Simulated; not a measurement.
Results of PBEsol (plane waves, PAW) for SrZrN₂ (R-3m, No. 166, 4 atoms in the cell; start mp-9382).

Run with plane-wave cutoff 500 eV, 14×14×14 k mesh, Fermi–Dirac smearing 0.05 eV, scalar-relativistic PAW data made under PBE.

Cell (relaxed at this level):

SrZrN2 has the trigonal space group R-3m, hexagonal axes (No. 166), Pearson symbol hR4. Conventional cell: a = 3.3466 Å, b = 3.3466 Å, c = 17.6113 Å, α = 90.00°, β = 90.00°, γ = 120.00°. Sr on 3a is coordinated by 6 N at 2.610 Å (octahedral). Zr on 3b sees 6 N at 2.264 Å (octahedral). N on 6c sees 3 Zr at 2.264 Å and 3 Sr at 2.610 Å (octahedral). (Neighbours: up to the widest gap in distance over summed covalent radii, below 1.35, at either atom; cation-cation and far metal-metal contacts left out.)
(The calculation used a cell of 4 atoms; values per cell refer to that cell.)

Q: Estimate the band gap that the calculation returns.

A: 
- band gap = 0.18 eV (on the SCF k mesh)

Note: the relaxation could not lower the start's symmetry, so the cell can be a saddle point above a distorted one.

Spin–orbit coupling is not included.

A start named mp-… is a Materials Project structure, which need not be a measured phase.

The program is a quantum-chemistry and plane-wave code.
